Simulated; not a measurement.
## rock-salt ScAs (0 0 1) on silicon (0 0 1) (film strained to the substrate, started from cuts of the bulks and a machine-learned relaxation)

A periodic stack without vacuum, rock-salt ScAs (0 0 1) on silicon (0 0 1) (film strained to the substrate, started from cuts of the bulks and a machine-learned relaxation): substrate slab Si12, film As4Sc4, surface cells [[1, 0], [1, 1]] and [[1, 0], [1, 1]], film strained by -0.3 and -0.3 %, outermost planes Si/Si and AsSc/AsSc as cut, which need not be the usual terminations and can put a slab off its formula.

The start was prepared with a machine-learned potential, and the result is one local minimum, with the in-plane cell held and forces under 0.04 eV/Å; the film can end far from its bulk form.

Methods: PBE (plane waves to 420 eV, PAW); r2SCAN (plane waves to 500 eV, PAW). Geometries and values that name no level are of the first. Spin–orbit coupling is left out; the runs are not spin-polarised; PBE gaps are too small against experiment. Its k-point mesh 8×8×1, Fermi–Dirac width 0.05 eV.

| Item | Value |
|---|---|
| interface area | 15.0 Å² |
| period | 27.27 Å |
| gaps between the outermost planes at the two interfaces | 2.09 and 2.09 Å |
| Sc–Si contacts across the interfaces within 1.22 times the sum of covalent radii | 4, mean 2.95 Å |
| As–Si contacts across the interfaces within 1.22 times the sum of covalent radii | 2, mean 2.41 Å |
| hole barrier (PBE) | 0.38 eV |
| electron barrier (PBE) | 0.23 eV |
| hole barrier (r2SCAN on the PBE geometry) | 0.47 eV |
| electron barrier (r2SCAN on the PBE geometry) | 0.33 eV |

```
ScAsSi3
1.0
    3.86754     0.00006     0.08510
    0.00088     3.86773    -0.03506
    1.26963     1.36706    27.28938
Si As Sc
12 4 4
Direct
  0.09045   0.88385   0.08461
  0.61366   0.01259   0.03731
  0.54145   0.35887   0.18528
  0.06582   0.36853   0.13511
  0.99306   0.82922   0.28556
  0.51737   0.84420   0.23544
  0.44469   0.29958   0.38581
  0.96899   0.31463   0.33568
  0.89619   0.77561   0.48613
  0.42054   0.78490   0.43596
  0.34847   0.12897   0.58379
  0.87150   0.26028   0.53663
  0.75710   0.83598   0.75957
  0.30310   0.41205   0.66101
  0.66191   0.72594   0.96042
  0.20745   0.30142   0.86166
  0.25638   0.33214   0.76163
  0.80354   0.90507   0.66038
  0.16157   0.23257   0.96069
  0.70800   0.80509   0.85972
```
